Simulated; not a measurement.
```yaml
crystal:
  lattice:
    - [3.75491, 0.00000, 0.00000]
    - [0.00000, 3.75491, 0.00000]
    - [0.00000, 0.00000, 33.07324]
  atoms:
    - { symbol: Mg, position: [0.00000, 0.00000, 0.98692] }
    - { symbol: Se, position: [0.50000, 0.50000, 0.00343] }
    - { symbol: Mg, position: [0.50000, 0.50000, 0.08971] }
    - { symbol: Se, position: [0.00000, 0.00000, 0.08512] }
    - { symbol: Mg, position: [0.00000, 0.00000, 0.16938] }
    - { symbol: Se, position: [0.50000, 0.50000, 0.17280] }
    - { symbol: Mg, position: [0.50000, 0.50000, 0.25956] }
    - { symbol: Se, position: [0.00000, 0.00000, 0.25614] }
    - { symbol: Mg, position: [0.00000, 0.00000, 0.33923] }
    - { symbol: Se, position: [0.50000, 0.50000, 0.34382] }
    - { symbol: Mg, position: [0.50000, 0.50000, 0.44202] }
    - { symbol: Se, position: [0.00000, 0.00000, 0.42551] }
    - { symbol: La, position: [0.00000, 0.00000, 0.51523] }
    - { symbol: N, position: [0.50000, 0.50000, 0.51580] }
    - { symbol: La, position: [0.50000, 0.50000, 0.59362] }
    - { symbol: N, position: [0.00000, 0.00000, 0.59248] }
    - { symbol: La, position: [0.00000, 0.00000, 0.67477] }
    - { symbol: N, position: [0.50000, 0.50000, 0.67565] }
    - { symbol: La, position: [0.50000, 0.50000, 0.75418] }
    - { symbol: N, position: [0.00000, 0.00000, 0.75330] }
    - { symbol: La, position: [0.00000, 0.00000, 0.83532] }
    - { symbol: N, position: [0.50000, 0.50000, 0.83647] }
    - { symbol: La, position: [0.50000, 0.50000, 0.91372] }
    - { symbol: N, position: [0.00000, 0.00000, 0.91314] }
```

Method: PBE (plane waves to 420 eV, PAW). No spin–orbit coupling; PBE gaps are too small against experiment. Its k-point mesh 8×8×1, Fermi–Dirac width 0.01 eV.

Task: This cell holds two materials in layers. Name them, and give its gap.

Result: A (001) superlattice of 6 layers of MgSe and 6 of LaN (both in the rock salt type), in-plane lattice that of LaN; the cell holds Mg6Se6La6N6.
- strain of bulk MgSe held on this lattice, in plane and along the normal: -3.58 %, then +2.30 %
- PBE gap of the superlattice over the mesh and listed points off it: closed, bands overlapping by 0.1 eV
